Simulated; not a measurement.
We look at the formation energy of GeSe (Pnma) from the elements. Reaction: Se (P3₁21) + Ge (diamond) → GeSe (Pnma). A negative value means that the right-hand side lies lower. The value is per atom of the solid.

GeSe (Pnma), 8 atoms in the cell. Conventional cell: a = 10.953 Å, b = 3.876 Å, c = 4.434 Å, α = β = γ = 90.00°.

The program with PAW potentials; structures come from PBE+D3(BJ) relaxations, nuclei static, no net charge. The program runs with its default PAW set. Other levels take these structures. HSE06 runs on coarser k-point meshes, mended by the PBE difference between the two meshes. The lattices are those relaxed with PBE+D3(BJ), so at other levels the solids can be strained, which adds to the spread. A dispersion term (D3(BJ), or D4 for r2SCAN) was computed beside these levels and is taken off wherever the name lacks it. The state moves with the level: Ge (diamond) is free of partly filled levels with HSE06 but metallic or partly filled with PBE.

Measured enthalpy at 298 K, from tabulated formation enthalpies: -0.48 eV/atom (as tabulated in Zhang and co-workers, 2018, doi:10.1038/s41524-018-0065-z, where sources disagree). It holds thermal and zero-point parts that the computed values lack, which would shift all levels alike, taken here as about 0.04 eV/atom at most.

Task: Give the error of each level (PBE, LDA, PBEsol, RPBE, r2SCAN, HSE06) against measurement.

Result: 
| Functional | computed (eV/atom) | computed less measured |
|---|---|---|
| RPBE | -0.25 | 0.23 |
| PBE | -0.24 | 0.24 |
| HSE06 | -0.24 | 0.24 |
| PBEsol | -0.22 | 0.26 |
| LDA | -0.21 | 0.27 |
| r2SCAN | -0.21 | 0.27 |

RPBE comes closest here; r2SCAN misses by 0.27 eV/atom. Every level misses by several times the thermal parts, so another phase or electronic state, or a fault of the measured row, is possible.
